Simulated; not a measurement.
A structure of ZrSe2 on ZrSe2 (ZrSe2 octahedral (1T); facing Se atop Se, which symmetry holds and which is mostly a maximum against sliding) off equilibrium:

```
CELL_PARAMETERS angstrom
      3.75505     0.00000     0.00000
     -1.87752     3.25197     0.00000
      0.00000     0.00000    27.42000
ATOMIC_POSITIONS crystal
  Se 0.66667 0.33333 0.32823
  Zr 0.00000 0.00000 0.38585
  Se 0.33333 0.66667 0.44347
  Se 0.33333 0.66667 0.55653
  Zr 0.00000 0.00000 0.61415
  Se 0.66667 0.33333 0.67177
```

These are PBE+D3(BJ) (plane waves to 420 eV, PAW) values and carry that method's errors. Spin–orbit coupling is left out. Its k-point mesh 9×9×1, Fermi–Dirac width 0.01 eV. A dipole correction is on.

Task: What forces act on the atoms (eV/Å, in the order given)?

Result: 
```json
[
 {"atom": "Se1", "Fx": "0.000", "Fy": "0.000", "Fz": "-0.151"},
 {"atom": "Zr2", "Fx": "0.000", "Fy": "0.000", "Fz": "0.063"},
 {"atom": "Se3", "Fx": "0.000", "Fy": "0.000", "Fz": "-0.227"},
 {"atom": "Se4", "Fx": "0.000", "Fy": "0.000", "Fz": "0.226"},
 {"atom": "Zr5", "Fx": "0.000", "Fy": "0.000", "Fz": "-0.062"},
 {"atom": "Se6", "Fx": "0.000", "Fy": "0.000", "Fz": "0.151"}
]
```
